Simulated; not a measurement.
A periodic model of liquid or glassy (it is in mid-quench) In24O38Zr: The frame is taken from the quench, at a set temperature of 1740 K (mean kinetic temperature of the ramp that ends there 1793 K), run with the CHGNet potential and a short-range wall. O atoms were pushed apart under 1.9 Å during the dynamics, to hinder bonds among them. The volume is set by the preparation, not predicted. It is a model cell: composition and starting density were chosen by hand, and all elements were melted together. Levels lie close to the Fermi energy in this frame, and no moments were tried. The stretch lasted under a few ps.

```yaml
crystal:
  lattice:
    - [9.61746, 0.00000, 0.00000]
    - [0.00000, 9.61746, 0.00000]
    - [0.00000, 0.00000, 9.61746]
  atoms:
    - { symbol: In, position: [0.48346, 0.33563, 0.57303] }
    - { symbol: In, position: [0.89945, 0.24517, 0.89375] }
    - { symbol: In, position: [0.57349, 0.43177, 0.91178] }
    - { symbol: In, position: [0.09421, 0.91159, 0.76095] }
    - { symbol: In, position: [0.39884, 0.77355, 0.68068] }
    - { symbol: In, position: [0.21650, 0.17067, 0.48440] }
    - { symbol: In, position: [0.25710, 0.17938, 0.83747] }
    - { symbol: In, position: [0.84342, 0.43741, 0.62680] }
    - { symbol: In, position: [0.17122, 0.54047, 0.65032] }
    - { symbol: In, position: [0.05009, 0.85076, 0.45046] }
    - { symbol: In, position: [0.00272, 0.76756, 0.10424] }
    - { symbol: In, position: [0.79568, 0.12690, 0.53157] }
    - { symbol: In, position: [0.56610, 0.05322, 0.76486] }
    - { symbol: In, position: [0.68837, 0.05308, 0.13783] }
    - { symbol: In, position: [0.37543, 0.67818, 0.35378] }
    - { symbol: In, position: [0.07228, 0.13005, 0.18318] }
    - { symbol: In, position: [0.73368, 0.36086, 0.28621] }
    - { symbol: In, position: [0.75400, 0.71633, 0.39401] }
    - { symbol: In, position: [0.49445, 0.98373, 0.39587] }
    - { symbol: In, position: [0.76951, 0.73625, 0.77305] }
    - { symbol: In, position: [0.25532, 0.55273, 0.97131] }
    - { symbol: In, position: [0.11427, 0.47657, 0.33083] }
    - { symbol: In, position: [0.40247, 0.27507, 0.16994] }
    - { symbol: In, position: [0.30584, 0.90482, 0.04929] }
    - { symbol: O, position: [0.07139, 0.09383, 0.92845] }
    - { symbol: O, position: [0.92765, 0.76753, 0.30705] }
    - { symbol: O, position: [0.62404, 0.29032, 0.09185] }
    - { symbol: O, position: [0.31015, 0.83897, 0.49355] }
    - { symbol: O, position: [0.91907, 0.24354, 0.67923] }
    - { symbol: O, position: [0.11435, 0.61583, 0.47321] }
    - { symbol: O, position: [0.21711, 0.32919, 0.22118] }
    - { symbol: O, position: [0.42983, 0.57892, 0.58401] }
    - { symbol: O, position: [0.77754, 0.46089, 0.83862] }
    - { symbol: O, position: [0.69791, 0.12160, 0.34061] }
    - { symbol: O, position: [0.74183, 0.59446, 0.18297] }
    - { symbol: O, position: [0.14847, 0.90861, 0.21539] }
    - { symbol: O, position: [0.69636, 0.12607, 0.94156] }
    - { symbol: O, position: [0.62004, 0.86970, 0.67817] }
    - { symbol: O, position: [0.17891, 0.39642, 0.81574] }
    - { symbol: O, position: [0.38002, 0.71953, 0.13852] }
    - { symbol: O, position: [0.54272, 0.65585, 0.88412] }
    - { symbol: O, position: [0.50226, 0.12094, 0.56750] }
    - { symbol: O, position: [0.68987, 0.31906, 0.53531] }
    - { symbol: O, position: [0.18139, 0.70875, 0.75663] }
    - { symbol: O, position: [0.35691, 0.11664, 0.32298] }
    - { symbol: O, position: [0.50874, 0.36144, 0.35436] }
    - { symbol: O, position: [0.09138, 0.58050, 0.11032] }
    - { symbol: O, position: [0.28333, 0.36841, 0.52339] }
    - { symbol: O, position: [0.15920, 0.09041, 0.66263] }
    - { symbol: O, position: [0.52426, 0.92124, 0.08350] }
    - { symbol: O, position: [0.95633, 0.76024, 0.86159] }
    - { symbol: O, position: [0.75848, 0.65001, 0.58648] }
    - { symbol: O, position: [0.28691, 0.13813, 0.03542] }
    - { symbol: O, position: [0.01794, 0.07737, 0.40565] }
    - { symbol: O, position: [0.90771, 0.25577, 0.10891] }
    - { symbol: O, position: [0.75886, 0.85517, 0.08386] }
    - { symbol: O, position: [0.45518, 0.28908, 0.77656] }
    - { symbol: O, position: [0.56905, 0.77222, 0.31299] }
    - { symbol: O, position: [0.41477, 0.45527, 0.05259] }
    - { symbol: O, position: [0.92835, 0.92141, 0.60467] }
    - { symbol: O, position: [0.91156, 0.41428, 0.40868] }
    - { symbol: O, position: [0.37955, 0.93659, 0.83500] }
    - { symbol: Zr, position: [0.60201, 0.71852, 0.07546] }
```

The numbers are results of PBE, scalar-relativistic without spin-orbit coupling (plane waves to 420 eV, PAW), not measurements. Sampling: the zone centre alone; Fermi-Dirac width 0.1 eV; no spin polarisation. One k-point is coarse where levels lie close to the Fermi energy, as here: forces can move by some tenths of an eV/Å on a denser mesh.

Task: What static pressure (without the ions' kinetic part) does the frame have on this sampling and cutoff?

Result: 6.09 GPa

Task: Which atoms bear the largest forces, and how large is the r.m.s. force component?

Result: In9 (5.15 eV/Å along [0.37, -0.93, 0.07]), O31 (4.53 eV/Å along [-0.96, 0.07, 0.26]), In22 (3.91 eV/Å along [-0.32, -0.54, -0.78]), O44 (3.75 eV/Å along [0.61, 0.58, 0.54]), O37 (3.42 eV/Å along [0.17, 0.01, -0.99]), O30 (3.38 eV/Å along [-0.13, 0.98, -0.13]), O48 (3.07 eV/Å along [-0.99, 0.10, -0.11]), In23 (3.05 eV/Å along [0.94, -0.29, 0.18]). The r.m.s. component is 1.24 eV/Å.
